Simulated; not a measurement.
GaAs under load (space group R3m), the program with r2SCAN with spin-orbit coupling, rigid bands. Condition of this run: uniaxial stress along [111] of 1 GPa (compression positive) (the target of the relaxation). Band gap 0.87 eV, N_c = 3.28e17 cm⁻³ and N_v = 6.26e18 cm⁻³ at 300 K, conductivity masses of 0.0593 mₑ (electrons) and 0.357 mₑ (holes). Take k_BT = 0.02585 eV.

Question: A film of it is 5 nm thick. Estimate the confinement energies in an infinite well.

Answer: ħ²π²/(2m t²) = 0.376 eV·nm²/(m/mₑ × t²) gives 254 meV for electrons and 42.1 meV for holes, so the gap would widen to about 1.17 eV. Finite barriers and nonparabolic bands lower this, and with several valleys or bands the heaviest mass along the normal sets the lowest level, not this average.

Question: What thermal injection velocity √(2k_BT/πm) limits a ballistic channel?

Answer: 2.21e7 cm/s for electrons and 9.00e6 cm/s for holes, a ratio of √(m_h/m_e) = 2.45, for dilute carriers.

Question: Find the intrinsic carrier density and the intrinsic Fermi level.

Answer: n_i = √(N_c N_v) exp(−E_g/2k_BT) = 1.43e18 × exp(−16.83) = 7.1e10 cm⁻³. The level lies (k_BT/2) ln(N_v/N_c) = 38 meV from mid-gap (positive towards the conduction band). Each 0.1 eV added to the gap lowers n_i by a factor of 6.9.

Rigid bands with the computed gap; masses take one relaxation time for all states.
